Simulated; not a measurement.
Metal contacts to Si

Periodic stacks without vacuum, cut from bulk faces, the film strained to the host, one local minimum each; PBE edges.

Method: PBE (plane waves to 420 eV, PAW). No spin–orbit coupling; the runs are not spin-polarised.

| contact | faces of host and metal | film strain, mean of the two in-plane directions (%) | spacing (Å) | hole barrier (eV) | electron barrier (eV) |
|---|---|---|---|---|---|
| hcp Ru (0 0 1) on silicon (0 0 1) | Si/Si, Ru/Ru | -1.4 | 1.73 | 0.14 | 0.47 |
| fcc Pd (0 0 1) on silicon (0 0 1) | Si/Si, Pd/Pd | -1.9 | 1.39 | 0.24 | 0.37 |
| fcc Cu (0 0 1) on silicon (0 0 1) | Si/Si, Cu/Cu | -4.7 | 1.44 | 0.13 | 0.47 |
| rhombohedral Bi (0 0 1) on silicon (1 1 1) | Si/Si, Bi/Bi | -2.5 | 2.30 | 0.10 | 0.51 |
| bcc W (1 1 0) on silicon (0 0 1), 1 Cs added to 3 surface sites at each interface | Si/Si, W/W | +2.2 | 2.48 | 0.14 | 0.47 |
| bcc W (1 1 0) on silicon (1 1 0) | Si/Si, W/W | -0.8 | ___ | ___ | ___ |
| fcc Pt (1 1 0) on silicon (1 1 0) | Si/Si, Pt/Pt | -2.6 | 1.37 | ___ | ___ |
| fcc Pt (0 0 1) on silicon (0 0 1) | Si/Si, Pt/Pt | -2.6 | 1.43 | 0.25 | 0.36 |

Question: Some entries are withheld; supply them.

Answer: 
- fcc Pt (1 1 0) on silicon (1 1 0), hole barrier (eV): 0.30
- fcc Pt (1 1 0) on silicon (1 1 0), electron barrier (eV): 0.31
- bcc W (1 1 0) on silicon (1 1 0), hole barrier (eV): 0.51
- bcc W (1 1 0) on silicon (1 1 0), electron barrier (eV): 0.10
- bcc W (1 1 0) on silicon (1 1 0), spacing (Å): 1.82
